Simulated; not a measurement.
Consider a periodic stack without vacuum, hcp Sc (1 0 0) on wurtzite AlN (0 0 1) (film strained to the substrate, started from cuts of the bulks and a machine-learned relaxation; slabs Al60N60 and Sc40, which can lie off the formulas): substrate slab Al60N60, film Sc40, surface cells [[-4, -2], [-1, -3]] and [[1, 2], [-2, 1]], film strained by -1.7 and +0.7 %, outermost planes N/Al and Sc/Sc as cut, which need not be the usual terminations and can put a slab off its formula. Its start:

```
CELL_PARAMETERS angstrom
     10.84352     0.00000    -0.01938
      2.71088     7.82564    -0.01078
     -1.40458    -0.54226    26.15697
ATOMIC_POSITIONS crystal
  Al 0.63398 0.79695 0.04948
  Al 0.74210 0.39615 0.04807
  Al 0.43696 0.59103 0.04802
  Al 0.53585 0.20056 0.04746
  Al 0.13634 0.79676 0.04682
  Al 0.23718 0.39798 0.05288
  Al 0.33194 0.99580 0.04801
  Al 0.93792 0.60444 0.04840
  Al 0.04022 0.19804 0.04654
  Al 0.83470 0.00302 0.04821
  Al 0.78191 0.60537 0.14484
  Al 0.88255 0.20552 0.14406
  Al 0.58217 0.40513 0.14432
  Al 0.68141 0.00590 0.14437
  Al 0.28137 0.60716 0.14512
  Al 0.38307 0.20283 0.14509
  Al 0.48104 0.80429 0.14481
  Al 0.08021 0.40470 0.14516
  Al 0.18100 0.00487 0.14408
  Al 0.98153 0.80604 0.14435
  N  0.64475 0.80275 0.12065
  N  0.74596 0.40471 0.12017
  N  0.44518 0.60287 0.11992
  N  0.54521 0.20416 0.11992
  N  0.14520 0.80252 0.11958
  N  0.24606 0.40315 0.12324
  N  0.34588 0.00194 0.12010
  N  0.94517 0.60411 0.12032
  N  0.04655 0.20348 0.11970
  N  0.84471 0.00454 0.12034
  N  0.76859 0.60017 0.02054
  N  0.87055 0.20092 0.02462
  N  0.57168 0.39815 0.02224
  N  0.66152 0.99486 0.02380
  N  0.26683 0.59027 0.02166
  N  0.36502 0.19630 0.02328
  N  0.46587 0.78952 0.01992
  N  0.06998 0.40089 0.02334
  N  0.16815 0.99068 0.02255
  N  0.96101 0.80204 0.02305
  Al 0.65946 0.81215 0.24027
  Al 0.75971 0.41184 0.24025
  Al 0.45939 0.61193 0.24054
  Al 0.55956 0.21202 0.24024
  Al 0.15961 0.81232 0.24053
  Al 0.25969 0.41219 0.24051
  Al 0.35905 0.01201 0.24055
  Al 0.95974 0.61225 0.24056
  Al 0.05971 0.21150 0.24043
  Al 0.85973 0.01200 0.24007
  Al 0.80425 0.61903 0.33533
  Al 0.90431 0.21848 0.33530
  Al 0.60316 0.41917 0.33501
  Al 0.70378 0.01932 0.33496
  Al 0.30365 0.61942 0.33622
  Al 0.40402 0.21926 0.33563
  Al 0.50368 0.81923 0.33516
  Al 0.10490 0.41803 0.33551
  Al 0.20387 0.01850 0.33609
  Al 0.00473 0.81854 0.33553
  N  0.66814 0.81717 0.31298
  N  0.76810 0.41716 0.31316
  N  0.46720 0.61780 0.31324
  N  0.56778 0.21734 0.31285
  N  0.16837 0.81737 0.31337
  N  0.26847 0.41788 0.31335
  N  0.36733 0.01791 0.31340
  N  0.96864 0.61694 0.31339
  N  0.06843 0.21659 0.31330
  N  0.86853 0.01679 0.31299
  N  0.79032 0.61044 0.21704
  N  0.89032 0.21041 0.21658
  N  0.59016 0.41052 0.21669
  N  0.69013 0.01037 0.21665
  N  0.29012 0.61087 0.21717
  N  0.39029 0.20977 0.21717
  N  0.48990 0.81024 0.21702
  N  0.08994 0.41032 0.21734
  N  0.18999 0.01015 0.21657
  N  0.99036 0.81028 0.21675
  Al 0.68139 0.82740 0.43009
  Al 0.77970 0.42559 0.42946
  Al 0.48205 0.62752 0.43094
  Al 0.58206 0.22679 0.43095
  Al 0.18117 0.82653 0.43288
  Al 0.28254 0.42495 0.43197
  Al 0.38214 0.02537 0.43079
  Al 0.98429 0.62323 0.43061
  Al 0.08142 0.22639 0.43148
  Al 0.88165 0.02368 0.43008
  Al 0.82945 0.62828 0.52369
  Al 0.91676 0.22908 0.52560
  Al 0.62146 0.43988 0.53292
  Al 0.72801 0.03380 0.53177
  Al 0.32957 0.63459 0.52835
  Al 0.43042 0.22621 0.52993
  Al 0.52967 0.83820 0.53221
  Al 0.13406 0.42523 0.53461
  Al 0.22461 0.04207 0.52970
  Al 0.02336 0.82599 0.53167
  N  0.69323 0.83077 0.50386
  N  0.78603 0.43109 0.50315
  N  0.49094 0.63728 0.50473
  N  0.59216 0.23286 0.50491
  N  0.18869 0.83383 0.50947
  N  0.29359 0.43010 0.50653
  N  0.39017 0.02976 0.50431
  N  0.99542 0.62251 0.50438
  N  0.08516 0.23320 0.50609
  N  0.89068 0.02573 0.50378
  N  0.81335 0.62418 0.40883
  N  0.91258 0.22353 0.40876
  N  0.61075 0.42532 0.40801
  N  0.71216 0.02531 0.40804
  N  0.31157 0.62552 0.41006
  N  0.41273 0.22443 0.40898
  N  0.51263 0.82479 0.40817
  N  0.11444 0.42181 0.40876
  N  0.21182 0.02346 0.40976
  N  0.01405 0.82275 0.40893
  Sc 0.20465 0.85064 0.61882
  Sc 0.59888 0.04315 0.63042
  Sc 0.02012 0.26457 0.62450
  Sc 0.40006 0.44118 0.62439
  Sc 0.79637 0.65823 0.63433
  Sc 0.31045 0.14807 0.63703
  Sc 0.71376 0.34049 0.64099
  Sc 0.10036 0.57182 0.64172
  Sc 0.50217 0.73350 0.63901
  Sc 0.90484 0.96465 0.63706
  Sc 0.11966 0.05765 0.72425
  Sc 0.52208 0.26396 0.72942
  Sc 0.92384 0.45914 0.73137
  Sc 0.31753 0.66081 0.72498
  Sc 0.72305 0.86644 0.73473
  Sc 0.22560 0.35546 0.74264
  Sc 0.62390 0.56832 0.74701
  Sc 0.02069 0.76404 0.74450
  Sc 0.42515 0.95982 0.74491
  Sc 0.82273 0.16791 0.74688
  Sc 0.03607 0.27791 0.83830
  Sc 0.43638 0.47852 0.83333
  Sc 0.84295 0.67147 0.84304
  Sc 0.23826 0.87115 0.83142
  Sc 0.64307 0.06600 0.84185
  Sc 0.14964 0.56644 0.84725
  Sc 0.53681 0.77580 0.85804
  Sc 0.94480 0.97308 0.84560
  Sc 0.34099 0.16891 0.85230
  Sc 0.73404 0.38445 0.85344
  Sc 0.92719 0.43537 0.95365
  Sc 0.32277 0.70880 0.94981
  Sc 0.75894 0.83630 0.95595
  Sc 0.14137 0.06262 0.93764
  Sc 0.53350 0.30136 0.93681
  Sc 0.03222 0.75498 0.94201
  Sc 0.46346 0.99551 0.96033
  Sc 0.83101 0.15002 0.94170
  Sc 0.23628 0.37664 0.95367
  Sc 0.61771 0.58003 0.96088
```

The start was prepared with a machine-learned potential, and the result is one local minimum, with the in-plane cell held and forces under 0.04 eV/Å; the film can end far from its bulk form.

Level of theory: PBE (plane waves to 420 eV, PAW). Spin–orbit coupling is left out; the runs are not spin-polarised; PBE gaps are too small against experiment. Its k-point mesh 3×4×1, Fermi–Dirac width 0.05 eV.

**Question.** Predict the relaxed interface.

**Answer.** 
- interface area = 84.9 Å²
- period = 26.10 Å
- heights between the nearest atoms of the two slabs at the two interfaces = 2.11 and 1.57 Å
- Al–Sc contacts across the interfaces within 1.22 times the sum of covalent radii = 52, mean 3.08 Å
- N–Sc contacts across the interfaces within 1.22 times the sum of covalent radii = 21, mean 2.49 Å
